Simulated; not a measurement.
# Defect calculation: Pb on the Br site in orthorhombic CsPbBr3

The numbers are results of PBE, PAW (plane waves to 420 eV), not measurements. A supercell of 80 sites (2×1×2 repeats of a cell of 20 atoms) was used; the energies come from a 1×2×1 shifted sampling of its zone. Site at the start: the Br(1) site. Energies of charged states are corrected for periodic images (point charge plus alignment at distant sites). Dielectric constants: PBE linear response of the host. Host gap at this level: 2.13 eV. Finite-size and sampling errors can reach tenths of an eV here.  Spin–orbit coupling is left out, which matters for these heavy elements. Each state is the lowest found from its start.

In at least one state atoms left their starting sites on relaxation (a large move, or an atom on the emptied site), so the name describes the start.

Charges with a result: +4, +3, +2, +1, 0. Others weren't obtained, and one of them could lie lower, also by skipping a charge.

```
charge         moment (μB)  point group  largest move off a lattice site (Å)  image correction with alignment (eV)
------  ------------------  -----------  -----------------------------------  ------------------------------------
+4*               quenched            –                                 4.92                                     –
+3      not spin-polarised           C1                                 2.80                                  0.58
+2                     1.0           C1                                 2.75                                  0.29
+1      not spin-polarised           C1                                 5.30                                  0.10
0                      1.0           C1                                 5.28                                  0.00
```

* At this level the carrier isn't localised at the defect: at charge +4 holes occupy the valence band. Such a state is shallow or no state of the defect, and this cell gives it no level.

Point groups are those of the whole cell at tolerances of 0.03 and 0.1 Å ("near" where only the looser one holds); none is given for unsettled states.

Starting moments that weren't kept: charge +4 began with 1 μB and ended with 0.0.

Transition levels above the valence-band maximum: ε(+3/+2) = 1.53 eV; ε(+2/+1) = 1.01 eV; ε(+1/0) = 1.71 eV. On the lower envelope of the bound states, inside the gap: (+3/+1) at 1.27 eV; (+1/0) at 1.71 eV; the others aren't thermodynamic.

Flagged in the runs: a doubtful potential alignment, a host whose relaxation on this sampling wasn't shown to rest, a strain field that reaches the edge of the cell.

All states together cost around 10 core-hours (rough).
